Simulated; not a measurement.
Defect: interstitial Li in wurtzite GaN, charge state +1. Method: PBE, PAW (plane waves to 420 eV).

72-site cell at the relaxed PBE lattice, one k-point at (0.125, 0.250, 0.250), smearing 0.01 eV, spin-restricted, no finite-size correction. Energies are static. The charge state is imposed; whether it is stable for some Fermi level was not computed. Sites that were not tried may lie lower.

Barriers: single points on a 2×2×2 k-point mesh shifted by half a step along c at the bands' geometries.

The step: Li moves alone to another site; the atom moves 2.62 Å along (0.00, -0.01, 0.50) of the unit cell; the moving atom starts with neighbours 2 Ga at 2.35, Ga at 2.36, 2 Ga at 2.41, Ga at 2.41; 2 N at 1.96, N at 1.97 Å and ends with Ga at 2.34, Ga at 2.35, Ga at 2.36, 2 Ga at 2.41, Ga at 2.41; N at 1.95, 2 N at 1.96 Å.

Task: Estimate the migration barrier of this step that PBE, PAW returns for this input.

Result: 112 kJ/mol, the same both ways. At the saddle the moving atom has neighbours 3 Ga at 2.08; 2 N at 1.90, N at 1.91 Å. The saddle point's order was not checked, and it lies on a symmetry element of the cell, where a band can be held.
